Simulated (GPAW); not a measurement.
# σxx against uniaxial strain in bcc Nb (space group 229): C11 (GPAW, PBE)

```yaml
crystal:
  lattice:
    - [-1.62834, 1.65314, 1.65314]
    - [1.62834, -1.65314, 1.65314]
    - [1.62834, 1.65314, -1.65314]
  atoms:
    - { symbol: Nb, position: [0.00000, 0.00000, 0.00000] }
```

Method: PBE, GPAW PAW datasets PBE (gpaw-data 1.0.1) (plane waves; GPAW 25.7.0). Settings: mode = pw; ecut = 585 eV; xc = PBE; kpts = 36 36 36; mesh shift (steps) = 0 0 0; occupations.name = fermi-dirac; occupations.width = 0.05 eV; nbands = -9; convergence.density = 1e-06 e/electron; convergence.energy = 1e-06 eV/electron; symmetry.symmorphic = false; symmetry.tolerance = 0.0005; maxiter = 150. The cell above is the first row's. The rows stretch one cube axis (x) by the strain ε and hold the other two. Stress is positive in tension. In all rows the k mesh is held.

| ε (%) | σxx (GPa) |
|---|---|
| -1.5 | ? |
| -1.0 | -2.37 |
| -0.5 | -1.10 |
| 0.0 | 0.14 |
| 0.5 | 1.36 |
| 1.0 | 2.54 |
| 1.5 | 3.70 |
| 2.0 | 4.83 |

Problem. Fit σxx against ε with a parabola, and predict the withheld value at ε = -1.5.

Solution. Least squares gives σxx = 0.142 + 2.4562·ε - 0.0562·ε². Residuals (row less fit): 0.000, 0.000, -0.002, 0.004, -0.002, 0.000, 0.000; standard error 0.002 (degrees of freedom: 4). The slope at ε = 0, 2.4562 GPa per cent, gives C11 ≈ 100 × 2.4562 = 246 GPa, for the static lattice. At the withheld row, σxx = 0.142 + 2.4562 × (-1.5) - 0.0562 × (-1.5)² = -3.669 GPa. The calculation gives -3.66 GPa, 0.009 GPa above the prediction (0.1 % of the range of σxx in the table). The row lies outside the fitted rows, so this is an extrapolation.

Carrying the step between the two nearest rows on in a straight line would have given -3.64, off by 0.02; series whose last step already gives the withheld value aren't shown. The reference cell has the volume at which an earlier scan in this program and functional put its minimum by a fit. The unstrained cell stands at a pressure of -0.14 GPa, and the constants belong to that pressure. Spin polarisation is off. Without a gap such slopes are sensitive to mesh and smearing. Cutoffs and mesh are single choices, not tested for convergence of this quantity. Series with a scatter that would blur these digits, or in which a gap closes, are not shown. Strain series were run only where this level's volume lies within 10 % of a first guess from the measured size.
